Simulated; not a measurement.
A set of cells, compared by their work function (top / bottom face where they differ).

Cell A: a slab of Ru (hcp, P6₃/mmc) cut along (0001), 36 atoms, hexagonal cell of 8.17 Å (57.7 Å²), symmetry P-3m1 within 0.02 Å, 6.3 Å thick under 16 Å of vacuum, in-plane vectors held at the crystal's; planes from bottom to top: Ru9 × 4; all atoms within 0.5 Å of the crystal's sites, so no reconstruction; spin state with PBE: run without spin, k-point mesh 5×5×1.
```yaml
crystal:
  lattice:
    - [8.16539, 0.00000, 0.00000]
    - [4.08269, 7.07143, 0.00000]
    - [0.00000, 0.00000, 22.47265]
  atoms:
    - { symbol: Ru, position: [0.88889, 0.22222, 0.35977] }
    - { symbol: Ru, position: [0.22222, 0.22222, 0.35977] }
    - { symbol: Ru, position: [0.55556, 0.22222, 0.35977] }
    - { symbol: Ru, position: [0.88889, 0.55556, 0.35977] }
    - { symbol: Ru, position: [0.22222, 0.55556, 0.35977] }
    - { symbol: Ru, position: [0.55556, 0.55556, 0.35977] }
    - { symbol: Ru, position: [0.88889, 0.88889, 0.35977] }
    - { symbol: Ru, position: [0.22222, 0.88889, 0.35977] }
    - { symbol: Ru, position: [0.55556, 0.88889, 0.35977] }
    - { symbol: Ru, position: [0.00000, 0.00000, 0.45200] }
    - { symbol: Ru, position: [0.33333, 0.00000, 0.45200] }
    - { symbol: Ru, position: [0.66667, 0.00000, 0.45200] }
    - { symbol: Ru, position: [0.00000, 0.33333, 0.45200] }
    - { symbol: Ru, position: [0.33333, 0.33333, 0.45200] }
    - { symbol: Ru, position: [0.66667, 0.33333, 0.45200] }
    - { symbol: Ru, position: [0.00000, 0.66667, 0.45200] }
    - { symbol: Ru, position: [0.33333, 0.66667, 0.45200] }
    - { symbol: Ru, position: [0.66667, 0.66667, 0.45200] }
    - { symbol: Ru, position: [0.88889, 0.22222, 0.54800] }
    - { symbol: Ru, position: [0.22222, 0.22222, 0.54800] }
    - { symbol: Ru, position: [0.55556, 0.22222, 0.54800] }
    - { symbol: Ru, position: [0.88889, 0.55556, 0.54800] }
    - { symbol: Ru, position: [0.22222, 0.55556, 0.54800] }
    - { symbol: Ru, position: [0.55556, 0.55556, 0.54800] }
    - { symbol: Ru, position: [0.88889, 0.88889, 0.54800] }
    - { symbol: Ru, position: [0.22222, 0.88889, 0.54800] }
    - { symbol: Ru, position: [0.55556, 0.88889, 0.54800] }
    - { symbol: Ru, position: [0.00000, 0.00000, 0.64023] }
    - { symbol: Ru, position: [0.33333, 0.00000, 0.64023] }
    - { symbol: Ru, position: [0.66667, 0.00000, 0.64023] }
    - { symbol: Ru, position: [0.00000, 0.33333, 0.64023] }
    - { symbol: Ru, position: [0.33333, 0.33333, 0.64023] }
    - { symbol: Ru, position: [0.66667, 0.33333, 0.64023] }
    - { symbol: Ru, position: [0.00000, 0.66667, 0.64023] }
    - { symbol: Ru, position: [0.33333, 0.66667, 0.64023] }
    - { symbol: Ru, position: [0.66667, 0.66667, 0.64023] }
```

Cell B: a slab of Ru (hcp, P6₃/mmc) cut along (0001), 37 atoms, hexagonal cell of 8.17 Å (57.7 Å²), symmetry P3m1 within 0.02 Å, 8.6 Å thick under 16 Å of vacuum, in-plane vectors held at the crystal's; planes from bottom to top: Ru9 × 4 | Sn; added, foreign or displaced atoms, above the top plane: Sn bound to 3 Ru at 2.74 Å; spin state with PBE: run without spin, k-point mesh 5×5×1.
```xyz
37
Lattice="8.1654 0.0000 0.0000 4.0827 7.0714 0.0000 0.0000 0.0000 24.7428" Properties=species:S:1:pos:R:3 pbc="T T T"
Ru     8.1634     1.5726     8.0820
Ru     2.7238     1.5726     8.0820
Ru     5.4436     1.5704     8.0858
Ru     9.5263     3.9255     8.0839
Ru     4.0818     3.9291     8.0858
Ru     6.8054     3.9291     8.0858
Ru    10.8898     6.2873     8.0839
Ru     5.4436     6.2834     8.0820
Ru     8.1627     6.2873     8.0839
Ru    -0.0009    -0.0005    10.1578
Ru     2.7227    -0.0005    10.1578
Ru     5.4436    -0.0022    10.1580
Ru     1.3609     2.3582    10.1578
Ru     4.0837     2.3577    10.1653
Ru     6.8035     2.3577    10.1653
Ru     2.7199     4.7154    10.1580
Ru     5.4436     4.7131    10.1653
Ru     8.1673     4.7154    10.1580
Ru     8.1650     1.5717    12.3046
Ru     2.7222     1.5717    12.3046
Ru     5.4436     1.5727    12.3131
Ru     9.5263     3.9252    12.3201
Ru     4.0838     3.9279    12.3131
Ru     6.8034     3.9279    12.3131
Ru    10.8901     6.2874    12.3201
Ru     5.4436     6.2852    12.3046
Ru     8.1625     6.2874    12.3201
Ru    -0.0063    -0.0036    14.3840
Ru     2.7281    -0.0036    14.3840
Ru     5.4436    -0.0066    14.3955
Ru     1.3609     2.3644    14.3840
Ru     4.0638     2.3463    14.4175
Ru     6.8233     2.3463    14.4175
Ru     2.7161     4.7176    14.3955
Ru     5.4436     4.7361    14.4175
Ru     8.1711     4.7176    14.3955
Sn     5.4436     3.1429    16.6474
```

All numbers come from an electronic-structure code, plane waves with PAW, its PAW set soft_1, cutoff 420 eV, 500 eV for r2SCAN. The structures are at rest with PBE, within the held lattices; other levels are single points on them. Neutral cells; Fermi-Dirac smearing of at most 0.10 eV in the solids, energies taken to zero width. The lattices are those relaxed with PBE, so at other levels the solids can be strained, which adds to the spread. Larger cells are relaxed from a start prepared with the learned potential CHGNet, on a coarser mesh till forces fall under 0.03 eV/Å, which some starts already meet. No structure search was made; lower ones may exist. Spin-orbit coupling is left out. Values are for these cell sizes. A dispersion term ran beside these levels; it doesn't touch the electrons. Vacuum level less Fermi level; the slabs are metallic.

Problem. What does PBE give for the work function (top / bottom face where they differ) of each cell (eV)?

Solution. 
```json
[
 {"system": "A", "PBE": "5.00"},
 {"system": "B", "PBE": "4.68 / 5.01"}
]
```

With PBE the top face's value of A exceeds that of B by 0.32 eV.

Problem. And at the other levels?

Solution. 
```json
[
 {"system": "A", "r2SCAN": "5.00"},
 {"system": "B", "r2SCAN": "4.80 / 5.01"}
]
```

With r2SCAN the top face's value of A exceeds that of B by 0.2 eV.
